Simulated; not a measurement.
Si (diamond structure, lowered to I4_1/amd by the strain), PBEsol, rigid bands: Condition of this run: biaxial strain xx = yy = +1.5 %, z clamped. band gap 0.36 eV, N_c = 1.01e19 cm⁻³ and N_v = 6.44e18 cm⁻³ at 300 K, conductivity masses along y (a = (0.00, 2.76, 2.72) Å; b = (2.76, 0.00, 2.72) Å; c = (2.76, 2.76, 0.00) Å) of 0.212 mₑ (electrons) and 0.335 mₑ (holes). Take k_BT = 0.02585 eV.

A film of it is 8 nm thick, with its normal along the direction named. Estimate the confinement energies in an infinite well.

ħ²π²/(2m t²) = 0.376 eV·nm²/(m/mₑ × t²) gives 27.7 meV for electrons and 17.5 meV for holes, so the gap would widen to about 0.41 eV. Finite barriers and nonparabolic bands lower this, and where several valleys or bands share the edge, the heaviest mass along the normal sets the lowest level, not an average. For electrons the strain leaves the two valleys along z lowest, and these have their light transverse mass along y.

What thermal injection velocity √(2k_BT/πm) limits a ballistic channel along the direction named?

1.17e7 cm/s for electrons and 9.30e6 cm/s for holes, a ratio of √(m_h/m_e) = 1.26, for dilute carriers.

What built-in voltage has an abrupt junction with N_A = 1e16 and N_D = 1e17 cm⁻³, all dopants ionised?

V_bi = E_g/e − (k_BT/e) ln(N_c N_v/(N_A N_D)) = 0.36 − 0.02585 × 11.08 = 0.07 V. This is far below a real silicon junction's voltage, since PBEsol strongly underestimates the gap and the error enters the formula one for one. At the computed gap the intrinsic density, 7.5e15 cm⁻³, is also close to N_A, so the formula is only rough here.

Rigid, parabolic bands with the computed gap; masses take one relaxation time for all states. Spin-orbit coupling is left out; where it splits the top of the valence band, N_v and the p-type Seebeck coefficient come out somewhat high without it.
